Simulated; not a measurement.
# How far PBE and PBEsol part for InAgTe2, uniaxial stress, 2 GPa tension along x

The parent structure is InAgTe$_{2}$ in the chalcopyrite structure (space group I-42d, No. 122; a = 6.5688 Å, c = 13.0031 Å). Axes: x, y, z lie along a, b, c of the conventional cell.

(Cell as relaxed with PBE.)

Levels (PAW): PBE (420 eV, scalar-relativistic without spin-orbit coupling); PBEsol (420 eV, without spin-orbit coupling).

Each level relaxes its own structure.

| base | PBE | PBEsol |
|---|---|---|
| volume per atom | 35.07 Å³ | 33.00 Å³ |
| lattice parameter a | 6.569 Å | 6.431 Å |

Now apply this change: uniaxial stress, 2 GPa tension along x, with the cell and atoms free to relax against it.

| quantity | PBE | PBEsol |
|---|---|---|
| volume per atom | 35.62 Å³ | ___ |
| energy relative to the base (free energy F) | +16 meV/atom | ___ |

**Question.** Predict the PBEsol column.

**Answer.** 
- volume per atom, PBEsol: 33.41 Å³
- energy relative to the base (free energy F), PBEsol: +14 meV/atom

PBE's volume per atom lies 2.21 Å³ above PBEsol's (6.6 %); PBE's energy relative to the base lies 2.1 meV/atom above PBEsol's. Neither level is exact; PBEsol is the comparison here, not a measurement.

Load acts through the strain it causes; cell and atoms are relaxed under it. Stability under load was not tested beyond the relaxation. All final runs are without spin polarisation.
